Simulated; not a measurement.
Consider this model of amorphous B60O90.

```xyz
150
Lattice="12.9845 -0.1027 0.1305 -0.1027 12.6364 0.3126 0.1305 0.3126 12.3713" Properties=species:S:1:pos:R:3 pbc="T T T"
B      2.1104    10.0547     3.3766
B     10.7882     1.1068     5.1309
B      5.2360    12.0086     7.8196
B      1.2566     4.2245    11.6763
B     10.7813     5.7594     5.1455
B      8.8641     4.8010     8.2755
B      7.7800    10.9293     3.2893
B      2.5176     5.5940     9.8866
B      5.7017     3.5241     1.0483
B      9.0703     0.8082     6.7986
B     12.9281     1.5293     6.5645
B      5.6803    11.3499     0.3404
B      9.4813     3.9564     0.7566
B     11.8139     3.7525     0.3150
B      1.8036     5.4888     4.5593
B      0.8300     8.4837    12.1407
B      9.7208     6.9950     7.0470
B      7.0657     9.1257     9.6870
B      2.2664    12.4868     3.0536
B     12.2861    12.1224     1.7204
B     11.4055    12.4181    10.5391
B      1.4498     1.1330     8.4868
B      4.6614     5.7840     1.0278
B      1.9658     7.8604     4.4162
B      6.6078     7.2968     1.5103
B      5.6201     0.8066     5.5311
B      2.8459    12.3300     7.4119
B     11.9605    10.4301     9.3515
B     10.6383     6.6111     2.8038
B      6.6700     2.3310    11.5293
B      3.1815     0.5962     4.9773
B      6.2727     7.1201     8.4654
B     11.5437     2.0288    11.2084
B      9.2572     8.5892     8.8282
B     11.3960     8.0034     1.0386
B      3.0118     7.6776     0.7503
B     11.7849     4.5595     7.0759
B      1.5091    12.4774     0.7013
B     12.9680     8.2723    10.0957
B      0.4561     5.2159     8.5650
B      1.7280     1.7995    10.9392
B     10.8099     7.0175    10.1777
B      3.8444     6.5717     5.1567
B      9.0480     7.6666     1.3587
B      5.9223     3.0225     9.2459
B      4.8764     5.2257     9.2788
B     10.2199    11.8577     8.5492
B      7.9258     0.0757     0.2569
B     12.2411     1.3439     3.1848
B      5.8312    11.2764    10.2683
B      7.6745     2.7911     7.5976
B      7.2142     0.6607     3.6433
B      3.9540     9.7974     1.4697
B      9.7478    11.7239     1.8277
B     11.8013     3.4418     9.1758
B      7.8056     2.6379     2.1694
B      6.6650     8.5572     3.6808
B      9.2828     4.9757    10.7464
B      5.9996     7.5310     5.9512
B      0.5791     3.1576     4.5278
O     11.6897     2.7412    12.3497
O      5.9156     5.8024     8.5926
O      7.2564     9.6711     3.1815
O      2.2485    12.5705     6.1712
O      8.9730     3.2696     1.8114
O      5.9916    12.6265     6.8374
O      6.6107     7.8198     9.5899
O     11.2416     4.6685     5.8387
O      5.7741    11.8935     9.0533
O      0.6437     2.6555     5.8230
O      2.1531     5.0736    11.0797
O      7.0631    11.9198     3.9185
O      6.3526     2.9567     7.9471
O     12.8890     4.1937     9.5709
O      3.1264     5.4062     4.9686
O      7.7624     7.7955     0.9282
O      6.9307    11.6898     0.8068
O      2.4806     0.1556     1.4049
O      1.6643    11.3377     3.5199
O      6.5512     8.3895     5.0367
O     11.0399     1.0536     3.7885
O      0.3671    11.7135     0.8849
O      2.9401     0.7255     3.6325
O     11.1534     2.6193    10.0243
O      3.9048     8.7301     0.6082
O     12.6652     0.6605     2.0883
O      1.6553     5.7996     8.8183
O      7.6591     1.6040    12.1524
O      5.4484    11.9368    11.4097
O      3.9690    11.5450     7.5043
O      5.8489     3.1937    12.2061
O      3.8142     6.0015     9.6567
O     11.7847     0.9756     6.0765
O     10.1803     6.8397     5.7688
O      8.2738     9.5048     9.1724
O      2.4776     0.2548     8.2557
O      6.5500     2.2164    10.1694
O      9.1535    12.5213     0.8647
O      9.4907     1.2327     5.5504
O     11.0959    11.4726     1.7512
O      6.2887     9.9961    10.3946
O      5.1050     6.5231     5.6661
O      6.4204     7.7385     7.2457
O     12.5194     8.7552    12.5892
O      3.2136     9.7568     2.6199
O      8.6460     4.5136     9.6191
O     12.2062    11.3008    10.3999
O      8.2012     1.5436     7.5312
O      1.1995     6.7205     4.3619
O      3.2785     7.8023     4.8611
O      4.8238    10.8281     1.2667
O      2.0305     0.5845    11.4817
O      1.5270     2.8809    11.7535
O      1.4356     9.0627     4.0406
O      9.5264     5.9518     7.9346
O      4.3005     1.1983     5.5099
O      3.4251     6.4016     1.0190
O      1.6595     7.9238     0.6946
O     11.3111     3.5501     7.8926
O      5.8466     6.4487     0.7643
O      4.6854     4.4408     1.2409
O     12.8109     5.3869     7.4916
O      8.8859     4.4336    11.9586
O      1.0849     4.3830     4.2678
O      1.0982     8.4150    10.7856
O     10.9931    10.7154     8.4109
O     10.7786     4.4552     0.8720
O      0.3487     1.2111     7.6735
O      9.3939    12.2082     7.5366
O     10.9327     5.7370     3.8054
O      7.9266     1.3859     2.7225
O     12.6606     9.2672     9.2129
O      8.4232     3.9274     7.3346
O      9.4627     8.2542     7.5096
O      0.0717     2.4599     3.4734
O      9.9764     8.0535     9.8576
O     12.1806     7.1332    10.1608
O     10.3306     5.8483    10.6987
O      0.1754     4.7606    12.3543
O     10.3445    12.6361     9.6875
O      9.3207     6.8316     2.4363
O      6.2042     7.5930     2.7995
O      6.5913     3.2684     2.0484
O      9.0584    11.1012     2.8226
O     11.8055     0.6826    11.2219
O      4.8955     3.8821     9.5747
O      1.4842     1.9378     9.5904
O     11.6723     7.2346     2.1452
O     10.0809     8.2918     0.6843
O      6.4705     1.3165     4.5832
```

These are PBE-D3(BJ), scalar-relativistic without spin-orbit coupling (plane waves to 420 eV, PAW) values and carry that method's errors.

The cell was made by melting and quenching with the CHGNet potential and then relaxed with DFT. O atoms were pushed apart under 1.9 Å during the dynamics, to hinder bonds among them. The hot cell started wider than the set density and was brought back towards it in steps. It is the lowest in DFT energy of 4 quenches. It is a model cell: composition and starting density were chosen by hand, and all elements were melted together. The geometry includes D3(BJ) dispersion. Its density started from a set value of 1.85 and ended at 1.71 g/cm³. The simulated quench (nominally 170 K/ps over its main leg) is rapid and tends to freeze in more defects than a deposited or slowly cooled glass has. A cell of this size samples the disorder only roughly. Volume and shape were free in the relaxation.

Bonds are counted up to B-B 1.97 Å, B-O 1.62 Å, O-O 1.58 Å. Two cations that share two anions don't count as bonded, nor two that share one unless they lie closer than B-B 1.80 Å.

**Question.** Give the coordination numbers, mean bond lengths and angles.

**Answer.** 
The mean coordination of B by anions is 3.00 (60 with 3) and the mean coordination of O comes out as 2.00 (90 with 2). The mean B-O bond comes out as 1.374 Å (spread 0.010 Å, 180 counted), the bond angle at B is mean 120.0°, spread 2.3° and the bond angle at O is mean 131.4°, spread 9.3°.

**Question.** List the pairs of like atoms that count as bonded by the rules above.

**Answer.** There are none by these rules.
